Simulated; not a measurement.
Start from NiSi2 (space group Fm-3m, No. 225; a = 5.4454 Å; not spin-polarised; relaxed with 0.1 eV smearing). Axes: x, y, z lie along the cube axes.

The values are results of an electronic-structure code, PBE, PAW, cutoff 420 eV, no SOC, earlier PAW set, not measurements.

Before the change:

The volume per atom is 13.46 Å³.

One thing is altered: biaxial strain +0.14 %, plane normal [110], relaxed out of plane (Cartesian); in-plane vectors clamped, the third vector and the atoms free.

### Question
How does this affect the volume per atom?

### Answer
The volume per atom hardly moves (13.46 Å³ against 13.48 Å³).

### Question
How does this affect the energy relative to the base?

### Answer
The energy hardly moves.

### Question
What does the calculation give for the in-plane stress after the change?

### Answer
The mean in-plane stress (compression positive) is -0.3 GPa.

A biaxial case was relaxed in a doubled cell and then solved in the primitive one. Whether these cells are dynamically stable was not tested. Starting moments died away, wholly or in part, for the base; another magnetic solution may exist. The final runs are not spin-polarised.
